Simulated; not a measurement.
The parent structure is Ir in the fcc (Cu type) structure (space group Fm-3m, No. 225; relaxed with 0.1 eV smearing).

```xyz
1
Lattice="0.0000 1.9358 1.9358 1.9358 0.0000 1.9358 1.9358 1.9358 0.0000" Properties=species:S:1:pos:R:3 pbc="T T T"
Ir     0.0000     0.0000     0.0000
```

Cartesian axes are those of the cell as printed.

Level of theory: PBE, PAW, 420 eV (no spin-orbit coupling).

Modification: biaxial strain −3.74 %, plane normal [001], relaxed out of plane (Cartesian); in-plane vectors clamped, the third vector and the atoms free.

Question: Predict the new out-of-plane strain.

Answer: The out-of-plane strain amounts to +3.11 %.

Stability against distortions was not tested. The final runs are not spin-polarised.
